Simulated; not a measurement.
SrCl2: pressure series

Consider SrCl$_{2}$ in the fluorite structure (space group Fm-3m, No. 225; a = 7.0410 Å).

Cell and atoms are relaxed at each pressure.

All numbers come from plane-wave PAW DFT at the PBE level (unnamed code 420 eV), scalar-relativistic without spin-orbit coupling.

| P (GPa) | V (Å³/atom) |
|---|---|
| -1.98 | 31.161 |
| -0.99 | 30.026 |
| 0.28 | 28.854 |
| 0.69 | 28.527 |
| 1.50 | 27.932 |
| 2.98 | 26.990 |
| 5.00 | 25.935 |
| 7.50 | 24.869 |
| 10.00 | 23.987 |

A third-order Birch–Murnaghan fit to these points gives V₀ = 29.09 Å³/atom, B₀ = 34 GPa and B₀′ = 4.4. At pressure 10 GPa the volume is 82.4 % of V₀.

Load acts through the strain it causes; cell and atoms are relaxed under it. Stability against distortions was not tested. Competing high-pressure phases were not computed.
